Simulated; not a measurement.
Consider HfB2 (space group P6/mmm, No. 191; a = 3.146 Å, c = 3.486 Å; relaxed with 0.1 eV smearing).

Structures relaxed with Kohn–Sham DFT with the PBE functional, run with PAW and 420 eV plane waves, without spin-orbit coupling.

Base:

Simulated powder pattern, Cu Kα, λ = 1.54184 Å (kinematic, ideal powder, no thermal factors, no anomalous dispersion; the 14 strongest lines at most, above 2 %, up to 2θ = 90°):

```tsv
2θ (°)	I/Imax (%)	hkl
25.55	44	(001)
32.88	81	(100)
42.09	100	(101)
52.50	9.5	(002)
58.70	20	(110)
63.34	26	(102)
65.06	23	(111)
68.94	10	(200)
74.84	19	(201)
82.63	16	(112)
```

Now apply this change: every lattice vector is stretched by 2.50 %, atoms relaxed at fixed cell.

Question: Predict the new powder pattern.

Answer: 
Simulated powder pattern, Cu Kα, λ = 1.54184 Å (kinematic, ideal powder, no thermal factors, no anomalous dispersion; the 14 strongest lines at most, above 2 %, up to 2θ = 90°):

```
2θ (°)  I/Imax (%)    hkl
------  ----------  -----
24.92           44  (001)
32.05           80  (100)
41.02          100  (101)
51.12          9.5  (002)
57.13           21  (110)
61.63           27  (102)
63.28           23  (111)
67.03           10  (200)
72.71           19  (201)
80.19           16  (112)
88.97           10  (202)
89.44           12  (103)
```

The indices refer to the base's conventional cell; one index is shown for lines that coincide.

The cells carry an imposed strain or load. No phonon test of stability was made. All final runs are without spin polarisation.
